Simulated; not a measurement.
Consider ZnTe in the zinc blende structure (space group F-43m, No. 216; a = 6.179 Å). Axes: x, y, z lie along the cube axes.

(Cell as relaxed with PBE.)

Levels (PAW): PBE (420 eV, spin-orbit coupling left out); PBEsol (420 eV, no SOC).

Each level relaxes its own structure.

| base | PBE | PBEsol |
|---|---|---|
| volume per atom | 29.49 Å³ | 27.90 Å³ |
| lattice parameter a | 6.179 Å | 6.066 Å |
| band gap | 1.08 eV | 1.24 eV |

Modification: biaxial strain −2.35 %, plane normal [111], relaxed out of plane (Cartesian); in-plane vectors clamped, the third vector and the atoms free.

| quantity | PBE | PBEsol |
|---|---|---|
| ratio −ε⊥/ε∥ | 0.59 | 0.63 |
| shortest interatomic distance | 2.639 Å | 2.593 Å |
| shift of the gap caused by the change | +0.05 eV | +0.03 eV |

PBE's ratio −ε⊥/ε∥ lies 0.04 below PBEsol's; PBE's shortest interatomic distance lies 0.046 Å above PBEsol's (1.8 %); PBE's shift of the gap caused by the change lies 0.02 eV above PBEsol's. Neither level is exact; PBEsol is the comparison here, not a measurement.

With Te present, leaving out spin-orbit coupling can change the band edges. No phonon test of stability was made.
